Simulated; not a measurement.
Convergence tests of two settings on graphene (C, P6/mmm, 2 atoms in the cell; a single flat sheet, with vacuum along the third axis)

```xyz
2
Lattice="2.4804 0.0000 0.0000 -1.2402 2.1481 0.0000 0.0000 0.0000 20.0983" Properties=species:S:1:pos:R:3 pbc="T T T"
C      1.2402     0.7160     0.0000
C      0.0000     1.4320     0.0000
```

Base method: LDA (PW92), default PAW files made with PBE (plane waves).

Base settings: basis.ecutwfc = 420 eV; kpoints.mp_grid.grid = 15 15 2; hamiltonian.xc = lda; hamiltonian.pseudopotentials = {kind: paw} (the program's default PAW files); scf.occupations.method = fermi_dirac; scf.occupations.width = 0.1 eV.

**Zone-centre phonons against the cutoff**

In this ladder: phonons.method = dfpt.

The mesh stays at the base's, so the ladder's end is converged at best in this setting alone.

Frequencies are those of the unrelaxed cell, without the LO-TO term of polar crystals.

Only quantities that move along the ladder and can be compared are tabulated.

```tsv
basis.ecutwfc	highest zone-centre frequency (cm⁻¹)
210 eV	1367.3
250 eV	1495.1
295 eV	1507.5
355 eV	1487.6
420 eV	1479.2
505 eV	1478.2
630 eV	1478.2
```

Coarsest basis.ecutwfc that holds the highest zone-centre frequency within 5 cm⁻¹ of the last step, with all finer ones: 420 eV; the step before is off by 9.4 cm⁻¹.

**The q mesh of the phonons**

In this ladder: kpoints.mp_grid.grid = 12 12 4; phonons.method = dfpt.

Only quantities that move along the ladder and can be compared are tabulated.

Thermal sums run over frequencies interpolated from this q mesh.

```csv
phonons.qmesh,zero-point energy (meV/atom),vibrational free energy at 300 K (meV/atom)
1 1 1,157.43,152.23
2 2 2,168.37,162.90
4 4 4,167.67,160.13
```

Coarsest phonons.qmesh that holds the zero-point energy within 1 meV/atom: not settled: the last two steps still differ by 0.70 meV/atom, over half the tolerance, so the ladder does not show it.

Coarsest phonons.qmesh that holds the vibrational free energy at 300 K within 2 meV/atom: not settled: the last two steps still differ by 2.8 meV/atom, over half the tolerance, so the ladder does not show it.

On the base run: the starting cell comes from a database of computed structures (which also holds hypothetical and non-ambient phases and stackings), without a prior relaxation at this level. Its lattice was rescaled by up to half a per cent.

Keys are those of the program.
